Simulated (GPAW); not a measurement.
Several settings converged on K (Im-3m, 1 atom in the cell)

```
CELL_PARAMETERS angstrom
     -2.65320     2.65320     2.65320
      2.65320    -2.65320     2.65320
      2.65320     2.65320    -2.65320
ATOMIC_POSITIONS crystal
  K  0.00000 0.00000 0.00000
```

Base method: PBE, GPAW PAW datasets PBE (gpaw-data 1.0.1) (plane waves; GPAW 25.7.0).

Base settings: mode = pw; ecut = 600 eV; xc = PBE; kpts = 6 6 6; mesh shift (steps) = 0 0 0; occupations.name = fermi-dirac; occupations.width = 0.1 eV; nbands = -7; convergence.density = 1e-05 e/electron; convergence.energy = 1e-05 eV/electron.

The count of work is k-points × plane waves × bands × iterations; it is no time. 

**The k-point mesh at a smearing width of 0.05 eV**

In this ladder: occupations.width = 0.05 eV.

The second cell is the first with its lattice scaled by 0.98.

Only quantities that move along the ladder and can be compared are tabulated.

```csv
kpts,free energy less the last step's (meV/atom),energy of the compressed cell less the first (meV/atom),pressure (GPa),count of work / last
3 3 3,-91.37,-1.50,-0.17,0.021
4 4 4,55.45,4.23,0.03,0.045
5 5 5,-2.87,1.52,-0.06,0.065
6 6 6,14.30,2.44,-0.03,0.090
7 7 7,-1.94,1.52,-0.06,0.12
8 8 8,4.64,1.96,-0.05,0.16
10 10 10,1.96,1.80,-0.05,0.27
14 14 14,-0.20,1.67,-0.06,0.68
17 17 17,0.00,1.65,-0.06,1.0
```

Coarsest kpts that holds the pressure within 0.1 GPa of the last step, with all finer ones: 4 4 4, at 0.045 of the last step's count of work; the step before is off by 0.11 GPa.

Coarsest kpts that holds the free energy within 0.5 meV/atom of the last step, with all finer ones: 14 14 14; the step before is off by 2.0 meV/atom.

Coarsest kpts that holds the energy of the compressed cell less the first within 2 meV/atom of the last step, with all finer ones: 5 5 5, at 0.065 of the last step's count of work; the step before is off by 2.6 meV/atom.

The energy difference between the two cells stays within 1 meV/atom of the last step's from 5 5 5 on, the total only from 14 14 14 on: much of the error is common to both cells and cancels.

**The width of Methfessel-Paxton smearing**

In this ladder: kpts = 10 10 10; occupations.name = methfessel-paxton; occupations.order = 1.

Narrow widths need finer meshes than wide ones, so the last steps can hold mesh noise.

Only quantities that move along the ladder and can be compared are tabulated; pressure and forces are left out, as mesh noise rules them at narrow widths.

```csv
occupations.width,free energy less the last step's (meV/atom)
1 eV,-0.77
0.5 eV,-3.52
0.3 eV,-2.53
0.2 eV,-1.53
0.1 eV,-0.67
0.05 eV,0.00
```

State of the free energy at the end of the ladder: it moves by 1.5 meV/atom over the last two steps, so the last step is no safe reference. This is no clear effect of the width: in the first table, with Fermi-Dirac smearing of 0.05 eV, the 10 10 10 mesh alone is off by 2.0 meV/atom.

On the base run: the starting cell has typed, rounded lattice constants, without a prior relaxation at this level. Its lattice was rescaled by up to half a per cent.

Left out of this page: 2 runs of the series outside the window shown, repeating another row's setting, or not comparable.
